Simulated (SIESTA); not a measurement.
```yaml
crystal:
  lattice:
    - [3.75705, 0.00000, 0.00000]
    - [0.00000, 3.75705, 0.00000]
    - [0.00000, 0.00000, 9.36607]
  atoms:
    - { symbol: Ba, position: [0.00000, 0.00000, 0.03197] }
    - { symbol: Cu, position: [0.50000, 0.50000, 0.27751] }
    - { symbol: Sb, position: [0.50000, 0.50000, 0.71186] }
    - { symbol: O, position: [0.00000, 0.50000, 0.65583] }
    - { symbol: O, position: [0.50000, 0.00000, 0.65583] }
    - { symbol: O, position: [0.00000, 0.50000, 0.23636] }
    - { symbol: O, position: [0.50000, 0.00000, 0.23636] }
    - { symbol: O, position: [0.50000, 0.50000, 0.91758] }
```

Method: GGA PBEsol, numerical atomic orbitals DZP, PseudoDojo PBEsol standard norm-conserving potentials (rewritten from UPF to PSML) run with SIESTA.

The set-up and first iterations of a SIESTA log for BaCuSbO5 (P4mm, 8 atoms in the cell):

```
reinit: Reading from file input.fdf

reinit: System Name: BaCuSbO5
reinit: System Label: BaCuSbO5

coor:   Atomic-coordinates input format  =     Cartesian coordinates
coor:                                          (in Angstroms)

siesta: Atomic coordinates (Bohr) and species
siesta:      0.00000   0.00000   0.56585  1        1
siesta:      3.54990   3.54990   4.91173  2        2
siesta:      3.54990   3.54990  12.59943  3        3
siesta:      0.00000   3.54990  11.60774  4        4
siesta:      3.54990   0.00000  11.60774  4        5
siesta:      0.00000   3.54990   4.18341  4        6
siesta:      3.54990   0.00000   4.18341  4        7
siesta:      3.54990   3.54990  16.24053  4        8

siesta: System type = bulk

initatomlists: Number of atoms, orbitals, and projectors:      8   111   133

siesta: ******************** Simulation parameters ****************************
redata: Spin configuration                          = none
   [... lines left out ...]
diag: Use parallel 2D distribution                  =   F
diag: Parallel block-size                           = 64
diag: Parallel distribution                         =     1 x     1
diag: Used triangular part                          = Lower
diag: Absolute tolerance                            =  0.100E-15
diag: Orthogonalization factor                      =  0.100E-05
diag: Memory factor                                 =  1.0000

superc: Internal auxiliary supercell:     5 x     5 x     3  =      75
superc: Number of atoms, orbitals, and projectors:    600   8325   9975

                        Begin CG opt. move =      0

superc: Internal auxiliary supercell:     5 x     5 x     3  =      75
superc: Number of atoms, orbitals, and projectors:    600   8325   9975

outcell: Unit cell vectors (Ang):
        3.757053    0.000000    0.000000
        0.000000    3.757053    0.000000
        0.000000    0.000000    9.366069

outcell: Cell vector modules (Ang)   :    3.757053    3.757053    9.366069
outcell: Cell angles (23,13,12) (deg):     90.0000     90.0000     90.0000
outcell: Cell volume (Ang**3)        :    132.2063
new_DM -- step:     1
Initializing Density Matrix...

Attempting to read DM from file... Failed...
DM filled with atomic data:

InitMesh: MESH = 48 x 48 x 120 = 276480
InitMesh: Mesh cutoff (required, used) =   400.000   451.118 Ry

stepf: Fermi-Dirac step function
        iscf     Eharris(eV)        E_KS(eV)     FreeEng(eV)     dDmax    Ef(eV) dHmax(eV)
   scf:    1    -8542.298778    -9939.502886    -9939.550874  2.860948  1.226572194.172364
   scf:    2    -7396.469610    -9814.997804    -9815.026711  2.686860 -1.653072140.802856
   scf:    3   -10676.294035   -10525.306962   -10525.363612  4.273073 -5.299794 59.033250
   scf:    4   -10597.976771   -10596.647475   -10596.679273  1.084616 -6.108938 39.080811
   scf:    5   -10613.398920   -10605.592397   -10605.621582  0.185837 -6.263860 30.689719
```

**Question.** How does the run end?

**Answer.** The relaxation ended unconverged. It gives no final result for the task that was set. The log goes on:

```
   [... 14 lines left out ...]
   scf:   20   -10620.767641   -10620.767644   -10620.799307  0.000027 -5.497621  0.000371
   scf:   21   -10620.767642   -10620.767643   -10620.799307  0.000018 -5.497574  0.000254
   scf:   22   -10620.767641   -10620.767642   -10620.799307  0.000011 -5.497550  0.000183
   scf:   23   -10620.767641   -10620.767641   -10620.799307  0.000008 -5.497540  0.000133
SCF Convergence by DM+H criterion
max |DM_out - DM_in|         :     0.0000079571
max |H_out - H_in|      (eV) :     0.0001330130
SCF cycle converged after 23 iterations

Using DM_out to compute the final energy and forces

siesta: E_KS(eV) =           -10620.7676

siesta: E_KS - E_eggbox =    -10620.7676

siesta: Atomic forces (eV/Ang):
     1    0.000000    0.000000   -0.174028
     2    0.000000    0.000000    0.018713
     3    0.000000    0.000000    0.440866
     4   -0.000000   -0.000000   -0.316845
     5   -0.000000   -0.000000   -0.316845
     6    0.000000   -0.000000   -0.245546
     7   -0.000000    0.000000   -0.245546
     8   -0.000000   -0.000000    0.831299
   Tot   -0.000000   -0.000000   -0.007933
   Max    0.831299
   Res    0.227067    sqrt( Sum f_i^2 / 3N )
   Max    0.831299    constrained

Stress tensor Voigt[x,y,z,yz,xz,xy] (kbar):        2.08        2.08       30.54        0.00        0.00        0.00
   [... lines left out ...]
siesta: Pressure (static):        -11.56732530  kBar
siesta: Pressure (total):        -11.56732530  kBar
No target stress found, assuming hydrostatic MD.TargetPressure.
Target stress (kBar)
outcell: Cell volume (Ang**3)        :    120.8977
        iscf     Eharris(eV)        E_KS(eV)     FreeEng(eV)     dDmax    Ef(eV) dHmax(eV)
   [... lines left out ...]
   scf:  150   -10621.000494   -10621.000494   -10621.033836  0.000013 -5.955952  0.000168
SCF_NOT_CONV: SCF did not converge in maximum number of steps (required).
SCF_NOT_CONV: SCF did not converge in maximum number of steps (required).
Geom step, scf iteration, dDmax, dHmax:   12   150      0.000013     0.000012
Geom step, scf iteration, dDmax, dHmax:   12   150      0.000013     0.000012

ABNORMAL_TERMINATION
ABNORMAL_TERMINATION
Stopping Program from Node:    0
Stopping Program from Node:    0
```

The starting cell comes from a database of computed structures (which also holds hypothetical and non-ambient phases and stackings), without a prior relaxation at this level. Its lattice was rescaled by a random factor within 2.5 % of one. Values carry the incompleteness of an atom-centred basis.

The run was DFT, GGA PBEsol, numerical atomic orbitals DZP, PseudoDojo PBEsol standard norm-conserving potentials (rewritten from UPF to PSML). Main settings of its input:

XC.functional: GGA
XC.authors: PBEsol
potentials: PseudoDojo PBEsol standard
PAO.BasisSize: DZP
PAO.EnergyShift: 0.01 Ry
MeshCutoff: 400 Ry
kgrid.MonkhorstPack: 7 7 3
OccupationFunction: FD
ElectronicTemperature: 0.05 eV
MaxSCFIterations: 150
SCF.Mixer.Method: Broyden
SCF.Mixer.Weight: 0.2
